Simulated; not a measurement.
## Response to strain in MgS

The reference is MgS in the rock salt structure (space group Fm-3m, No. 225; a = 5.203 Å). Axes: x, y, z lie along the cube axes.

Strains are applied to the cell and any free atomic positions relax; under biaxial strain the out-of-plane vector relaxes too.

All numbers come from r2SCAN, PAW, 500 eV (no SOC).

| variant | out-of-plane strain | band gap | smallest direct gap |
|---|---|---|---|
| base | – | 3.46 eV | 4.64 eV |
| biaxial strain −2.50 %, plane normal [111], relaxed out of plane | +1.25 % | 3.38 eV | 4.79 eV |
| biaxial strain −2.08 %, plane normal [111], relaxed out of plane | +1.04 % | 3.40 eV | 4.77 eV |
| biaxial strain −1.67 %, plane normal [111], relaxed out of plane | +0.84 % | 3.42 eV | 4.75 eV |
| biaxial strain −1.25 %, plane normal [111], relaxed out of plane | +0.63 % | 3.43 eV | 4.73 eV |
| biaxial strain −0.83 %, plane normal [111], relaxed out of plane | +0.42 % | 3.45 eV | 4.70 eV |
| biaxial strain −0.42 %, plane normal [111], relaxed out of plane | +0.21 % | 3.46 eV | 4.67 eV |

Whether these cells are dynamically stable was not tested.
